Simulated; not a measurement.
We look at the energy change from cell B to cell A (1 S replaced by O, in a slab cell with 25 atoms a plane). Reaction: cell B + H2O (gas) → cell A + H2S (gas). A negative value means that the right-hand side lies lower.

Cell A: a layer of MoS2 (R3m), 88 atoms, hexagonal cell of 15.77 Å (215.3 Å²), symmetry P3 within 0.02 Å, 7.6 Å thick under 15 Å of vacuum, in-plane vectors held at the crystal's; planes from bottom to top: S25 | Mo25 | O | S24 | C3H6Al | H3; added, foreign or displaced atoms, above the top plane and within the planes: O bound to 3 Mo at 2.07 Å; C3H9Al with no bond to the solid, its Al straight above the O; the host is a cell whose start was taken from, or built on, an entry of a structure database, and that this text hasn't matched to a measured one; spin state with PBE: run without spin, k-point mesh 2×2×1.
```
CELL_PARAMETERS angstrom
     15.76564     0.00000     0.00000
     -7.88282    13.65344     0.00000
      0.00000     0.00000    22.62089
ATOMIC_POSITIONS crystal
  Mo 0.99995 0.99996 0.41785
  S  0.13433 0.06767 0.48674
  S  0.13304 0.06675 0.34822
  Mo 0.00017 0.20008 0.41805
  S  0.13457 0.26715 0.48692
  S  0.13281 0.26654 0.34820
  Mo 0.00004 0.39999 0.41785
  S  0.13434 0.46668 0.48683
  S  0.13326 0.46622 0.34836
  Mo 0.99955 0.59979 0.41734
  S  0.13319 0.66640 0.48664
  S  0.13330 0.66653 0.34823
  Mo 0.99952 0.79972 0.41739
  S  0.13321 0.86681 0.48664
  S  0.13322 0.86670 0.34823
  Mo 0.20024 0.00045 0.41734
  S  0.33420 0.06849 0.48621
  S  0.33324 0.06644 0.34764
  Mo 0.20073 0.20089 0.41705
  S  0.33689 0.27049 0.48485
  S  0.33303 0.26731 0.34677
  Mo 0.20093 0.39985 0.41733
  S  0.33744 0.46645 0.48539
  S  0.33296 0.46560 0.34694
  Mo 0.20028 0.59980 0.41739
  S  0.33429 0.66580 0.48621
  S  0.33320 0.66676 0.34764
  Mo 0.20000 0.80000 0.41746
  S  0.33360 0.86679 0.48664
  S  0.33347 0.86678 0.34823
  Mo 0.40020 0.00048 0.41739
  S  0.53332 0.06766 0.48683
  S  0.53378 0.06704 0.34836
  Mo 0.40059 0.20114 0.41604
  S  0.53355 0.27099 0.48539
  S  0.53440 0.26736 0.34694
  Mo 0.40510 0.40251 0.41437
  O  0.53333 0.46667 0.46328
  S  0.53333 0.46667 0.34120
  Mo 0.40055 0.59941 0.41604
  S  0.53359 0.66311 0.48485
  S  0.53428 0.66697 0.34677
  Mo 0.40021 0.79976 0.41734
  S  0.53334 0.86567 0.48674
  S  0.53371 0.86696 0.34822
  Mo 0.60001 0.00005 0.41785
  S  0.73309 0.06655 0.48736
  S  0.73350 0.06675 0.34877
  Mo 0.60015 0.20108 0.41733
  S  0.73285 0.26742 0.48692
  S  0.73346 0.26628 0.34820
  Mo 0.59749 0.40260 0.41437
  S  0.72951 0.46641 0.48485
  S  0.73269 0.46572 0.34677
  Mo 0.59740 0.59490 0.41437
  S  0.72901 0.66256 0.48539
  S  0.73264 0.66704 0.34694
  Mo 0.60016 0.79927 0.41705
  S  0.73258 0.86543 0.48692
  S  0.73372 0.86719 0.34820
  Mo 0.79991 0.99983 0.41805
  S  0.93345 0.06653 0.48736
  S  0.93325 0.06674 0.34877
  Mo 0.79992 0.20009 0.41805
  S  0.93347 0.26691 0.48736
  S  0.93326 0.26650 0.34877
  Mo 0.79911 0.39984 0.41705
  S  0.93233 0.46666 0.48674
  S  0.93325 0.46629 0.34822
  Mo 0.79886 0.59945 0.41604
  S  0.93151 0.66571 0.48621
  S  0.93356 0.66680 0.34764
  Mo 0.79892 0.79907 0.41733
  S  0.93234 0.86566 0.48683
  S  0.93296 0.86674 0.34836
  Al 0.53333 0.46667 0.62293
  C  0.64953 0.45157 0.62893
  H  0.71705 0.51548 0.61291
  H  0.66128 0.44249 0.67612
  H  0.64099 0.38621 0.60604
  C  0.54843 0.59796 0.62893
  H  0.48452 0.60157 0.61291
  H  0.55751 0.61878 0.67612
  H  0.61379 0.65478 0.60604
  C  0.40204 0.35047 0.62893
  H  0.39843 0.28295 0.61291
  H  0.38122 0.33872 0.67612
  H  0.34522 0.35901 0.60604
```

Cell B: a layer of MoS2 (R3m), 88 atoms, hexagonal cell of 15.77 Å (215.3 Å²), symmetry P3 within 0.02 Å, 7.3 Å thick under 15 Å of vacuum, in-plane vectors held at the crystal's; planes from bottom to top: S25 | Mo25 | S25 | C3H6Al | H3, its two faces unlike (dipole correction applied); added, foreign or displaced atoms, above the top plane: C3H9Al bound through Al to 1 S at 2.78 Å; the host is a cell whose start was taken from, or built on, an entry of a structure database, and that this text hasn't matched to a measured one; spin state with PBE: run without spin, k-point mesh 2×2×1.
```xyz
88
Lattice="15.7656 0.0000 0.0000 -7.8828 13.6534 0.0000 0.0000 0.0000 22.4722" Properties=species:S:1:pos:R:3 pbc="T T T"
Mo    -0.0005    -0.0005     9.4202
S      1.5755     0.9090    10.9883
S      1.5762     0.9090     7.8510
Mo    -1.5766     2.7307     9.4208
S     -0.0002     3.6379    10.9910
S     -0.0002     3.6433     7.8535
Mo    -3.1524     5.4612     9.4202
S     -1.5786     6.3717    10.9906
S     -1.5734     6.3709     7.8547
Mo    -4.7296     8.1917     9.4205
S     -3.1535     9.1024    10.9886
S     -3.1525     9.1019     7.8528
Mo    -6.3066    10.9226     9.4217
S     -4.7294    11.8332    10.9886
S     -4.7303    11.8327     7.8528
Mo     3.1528     0.0001     9.4205
S      4.7290     0.9086    10.9908
S      4.7302     0.9128     7.8541
Mo     1.5752     2.7286     9.4186
S      3.1477     3.6254    10.9867
S      3.1545     3.6478     7.8587
Mo     0.0007     5.4612     9.4260
S      1.5691     6.3747    11.0010
S      1.5827     6.3674     7.8627
Mo    -1.5762     8.1918     9.4217
S     -0.0011     9.1037    10.9908
S      0.0020     9.1005     7.8541
Mo    -3.1531    10.9228     9.4203
S     -1.5765    11.8326    10.9886
S     -1.5765    11.8337     7.8528
Mo     6.3063     0.0004     9.4217
S      7.8837     0.9084    10.9906
S      7.8819     0.9133     7.8547
Mo     4.7302     2.7312     9.4242
S      6.3073     3.6329    11.0010
S      6.3068     3.6483     7.8627
Mo     3.1486     5.4580     9.4421
S      4.7297     6.3716    11.0149
S      4.7297     6.3716     7.8829
Mo     1.5767     8.1914     9.4242
S      3.1424     9.1147    10.9867
S      3.1584     9.0976     7.8587
Mo     0.0003    10.9230     9.4205
S      1.5760    11.8345    10.9883
S      1.5757    11.8339     7.8510
Mo     9.4592     0.0007     9.4202
S     11.0359     0.9104    10.9885
S     11.0362     0.9105     7.8524
Mo     7.8827     2.7314     9.4260
S      9.4621     3.6423    10.9910
S      9.4574     3.6395     7.8535
Mo     6.3114     5.4591     9.4421
S      7.8990     6.3747    10.9867
S      7.8761     6.3694     7.8587
Mo     4.7291     8.1977     9.4421
S      6.3126     9.1072    11.0010
S      6.2996     9.0991     7.8627
Mo     3.1520    10.9250     9.4186
S      4.7272    11.8346    10.9910
S      4.7319    11.8320     7.8535
Mo    12.6125     0.0000     9.4208
S     14.1890     0.9102    10.9885
S     14.1888     0.9103     7.8524
Mo    11.0359     2.7307     9.4208
S     12.6126     3.6409    10.9885
S     12.6126     3.6406     7.8524
Mo     9.4619     5.4612     9.4186
S     11.0376     6.3713    10.9883
S     11.0372     6.3719     7.8510
Mo     7.8822     8.1923     9.4242
S      9.4611     9.1025    10.9908
S      9.4569     9.1014     7.8541
Mo     6.3057    10.9223     9.4260
S      7.8840    11.8347    10.9906
S      7.8806    11.8306     7.8547
Al     4.7297     6.3716    13.7901
C      6.6631     6.1222    14.0987
H      7.2800     6.9893    13.8275
H      6.7816     5.9733    15.1865
H      7.0915     5.2331    13.6163
C      3.9790     8.1707    14.0987
H      2.9196     8.2714    13.8275
H      4.0487     8.3478    15.1865
H      4.5348     8.9862    13.6163
C      3.5470     4.8220    14.0987
H      3.9895     3.8541    13.8275
H      3.3588     4.7938    15.1865
H      2.5628     4.8955    13.6163
```

Reference: an isolated H2S molecule (singlet) in a box of 11 × 13 × 13 Å.

Reference: an isolated H2O molecule (singlet) in a box of 11 × 13 × 13 Å.

Plane-wave PAW calculations with the program, its default PAW set, cutoff 420 eV, 500 eV for r2SCAN. The structures are at rest with PBE+D3(BJ), within the held lattices; other levels are single points on them. HSE06 runs on coarser k-point meshes, mended by the PBE difference between the two meshes. Neutral cells; Fermi-Dirac smearing of at most 0.05 eV in the solids, energies taken to zero width. The lattices are those relaxed with PBE+D3(BJ), so at other levels the solids can be strained, which adds to the spread. Larger cells are relaxed from a start prepared with the learned potential CHGNet, on a coarser mesh till forces fall under 0.03 eV/Å, which some starts already meet. A dispersion term (D3(BJ), or D4 for r2SCAN) was computed beside these levels and is taken off wherever the name lacks it. The PAW files were made for PBE and serve at the other functionals too. Space groups of crystals are read within 0.01 Å. No zero-point or thermal terms. The structures are the rest points that the relaxations reached, not proven lowest. The d electrons get no Hubbard U. Values are for these cell sizes. Cell A has symmetry P3 within 0.02 Å and got no random move, so less symmetric positions, which may lie lower, weren't tried. Cell B has symmetry P3 within 0.02 Å and got no random move, so less symmetric positions, which may lie lower, weren't tried.

Q: Predict the value from PBE+D3(BJ).

A: 1.38 eV, for cell B + H2O (gas) → cell A + H2S (gas).

Q: What do the other levels give, and how wide is the spread?

A: 
| Level | value (eV) | less PBE+D3(BJ) |
|---|---|---|
| PBE | 0.90 | -0.48 |
| r2SCAN | 0.91 | -0.47 |
| r2SCAN+D4 | 1.04 | -0.34 |
| HSE06 | 1.23 | -0.15 |

The levels shown span 0.48 eV, from PBE (0.90) to PBE+D3(BJ) (1.38).
